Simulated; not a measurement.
Start of a relaxation of arsenene on arsenene (facing As atop As, which symmetry holds and which is mostly a maximum against sliding; arsenene a predicted or substrate-bound sheet, here free):

```
CELL_PARAMETERS angstrom
      3.57185     0.00000     0.00000
     -1.78592     3.09331     0.00000
      0.00000     0.00000    24.15000
ATOMIC_POSITIONS crystal
  As 0.33333 0.66667 0.37267
  As 0.66666 0.33333 0.43064
  As 0.66666 0.33333 0.56936
  As 0.33333 0.66667 0.62733
```

Calculation: PBE (plane waves to 420 eV, PAW). Scalar-relativistic, without spin–orbit coupling. Its k-point mesh 9×9×1, Fermi–Dirac width 0.01 eV. A dipole correction is on.

Without a dispersion term the force test is met over a range of spacings. Held fixed: the whole cell; free forces relaxed under 0.012 eV/Å.

**Question.** What does it relax into, and how much energy is released?

**Answer.** The energy falls by 0.153 eV, and the end has space group P-6m2, which the start had and the run cannot lower; the largest move of an atom within the cell is 0.815 Å (As3).

```
CELL_PARAMETERS angstrom
      3.57185     0.00000     0.00000
     -1.78592     3.09331     0.00000
      0.00000     0.00000    24.15000
ATOMIC_POSITIONS crystal
  As 0.33333 0.66667 0.33892
  As 0.66667 0.33333 0.39688
  As 0.66667 0.33333 0.60312
  As 0.33333 0.66667 0.66108
```
